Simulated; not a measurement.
## A computed series for Mg2Sn: response to strain

Base system: Mg2Sn (space group Fm-3m, No. 225; relaxed with 0.1 eV smearing).

```
Mg2Sn
1.0
    0.00000     3.40879     3.40879
    3.40879     0.00000     3.40879
    3.40879     3.40879     0.00000
Mg Sn
2 1
Direct
  0.25000   0.25000   0.25000
  0.75000   0.75000   0.75000
  0.00000   0.00000   0.00000
```

Cartesian axes are those of the cell as printed.

Strains are applied to the cell and any free atomic positions relax.

Computed with an electronic-structure code, PBE, PAW, cutoff 420 eV, spin-orbit coupling left out.

Notes on the quantities. pressure: mean of the normal stresses, compression positive.

```csv
case,pressure,volume per atom
base,0.0 GPa,26.41 Å³
uniaxial strain ε_zz = −2.50 %,1.1 GPa,25.75 Å³
uniaxial strain ε_zz = −1.50 %,0.6 GPa,26.01 Å³
uniaxial strain ε_zz = −1.00 %,0.4 GPa,26.14 Å³
uniaxial strain ε_zz = −0.50 %,0.2 GPa,26.27 Å³
uniaxial strain ε_zz = +0.50 %,-0.2 GPa,26.54 Å³
uniaxial strain ε_zz = +1.50 %,-0.6 GPa,26.80 Å³
uniaxial strain ε_zz = +2.00 %,-0.8 GPa,26.93 Å³
uniaxial strain ε_zz = +2.50 %,-0.9 GPa,27.07 Å³
uniaxial strain ε_zz = +3.00 %,-1.1 GPa,27.20 Å³
```

No phonon test of stability was made.
